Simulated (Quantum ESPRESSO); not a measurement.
## One base run on MgSi (P1, 12 atoms in the cell) and variants with one or two settings moved

```xyz
12
Lattice="4.9134 0.0000 0.0000 -1.5047 4.7628 0.0000 -0.4938 -0.9363 8.7344" Properties=species:S:1:pos:R:3 pbc="T T T"
Mg     3.1637     0.8822     0.1208
Mg     2.6110     0.2165     5.8098
Mg    -0.4442     2.4951     5.7604
Mg     2.7988     0.4769     2.9313
Mg     0.1712     0.0978     7.4147
Mg    -0.3643     2.7704     2.7294
Si     0.5094     0.4436     1.5330
Si     1.9287     2.4132     7.3840
Si    -0.6151     2.4852     8.7224
Si     2.0527     2.9340     1.4165
Si     2.0905     2.8671     4.1603
Si     0.1798     0.1135     4.4249
```

Base run A: LDA (PZ), GBRV 1.5 ultrasoft (LDA) pseudopotentials in Quantum ESPRESSO, self-consistent single point.

Its settings: ecutwfc = 40 Ry; ecutrho = 200 Ry; occupations = smearing; smearing = marzari-vanderbilt; degauss = 0.0073499 Ry; potentials = {Mg: mg_lda_v1.4.uspp.F.UPF, Si: si_lda_v1.uspp.F.UPF}; K_POINTS = automatic 4 4 2 0 0 0; conv_thr = 1e-10 Ry.

The starting cell comes from a database of computed structures (which also holds hypothetical and non-ambient phases and stackings), without a prior relaxation at this level. Its lattice was rescaled by a random factor within 2.5 % of one. Without a gap this mesh is coarse (it stands for a supercell whose shortest vector is 18 Å).

ΔF is the free energy per atom less that of run A. 

Runs:
- B: smearing: marzari-vanderbilt → fermi-dirac; degauss: 0.0073499 Ry → 0.02205 Ry
- C: degauss: 0.0073499 Ry → 0.002205 Ry
- D: K_POINTS: automatic 4 4 2 0 0 0 → automatic 2 2 1 0 0 0
- E: nosym: default → true
- F: ecutrho: 200 Ry → 160 Ry
- G: tqr: default → true
- H: use_all_frac: default → true

```csv
run,ΔF (meV/atom),pressure (GPa),largest force (eV/Å),k-points
A,0.00,-0.34,0.299,20
B,-50.6,0.02,0.242,20
C,0.16,-0.33,0.297,20
D,-65.5,-0.90,1.063,4
E,0.00,-0.34,0.299,20
F,0.01,-0.34,0.299,20
G,-0.08,-4.16,0.297,20
H,0.00,-0.34,0.299,20
```

Run B against A: The free energy falls by 50.6 meV/atom, the pressure goes from -0.34 to 0.02 GPa and the largest force goes from 0.299 to 0.242 eV/Å.

Run D against A: The free energy falls by 65.5 meV/atom, the pressure goes from -0.34 to -0.90 GPa and the largest force goes from 0.299 to 1.063 eV/Å.

Run G against A: The free energy hardly moves (within 1 meV/atom), the pressure goes from -0.34 to -4.16 GPa and the largest force hardly changes (0.299 to 0.297 eV/Å).
